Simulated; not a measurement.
Consider CdTe in the zinc blende structure (space group F-43m, No. 216; a = 6.619 Å). Axes: x, y, z lie along the cube axes.

All numbers come from PBE, without spin-orbit coupling, earlier PAW set.

Before the change:

| Item | Result |
|---|---|
| Valley order | Γ 0.58 eV; L along ⟨111⟩ 1.76 eV |
| Valence-band top at Γ | 0.00, 0.00, 0.00 eV |

The change: biaxial strain −3.48 %, plane normal [111], relaxed out of plane (Cartesian); in-plane vectors clamped, the third vector and the atoms free.

Task: What happens to the energy relative to the base?

Result: The energy rises by 19 meV/atom.

Task: Predict the new ratio −ε⊥/ε∥.

Result: The ratio −ε⊥/ε∥ amounts to 0.79.

Task: How does this affect the valley order?

Result: The valley order (the lowest conduction-band minima on the path, energy above the VBM, named in the base's zone) becomes Γ 0.55 eV; L along [1-11] 1.53 eV (base: Γ 0.58 eV; L along ⟨111⟩ 1.76 eV).

Task: What happens to the valence-band top at Γ?

Result: The valence-band top at Γ (three highest levels, from the VBM) changes from 0.00, 0.00, 0.00 eV to 0.00, 0.00, -0.38 eV.

With Te present, leaving out spin-orbit coupling can change the band edges. The levels and masses belong to the bands next to the band gap. No phonon test of stability was made.
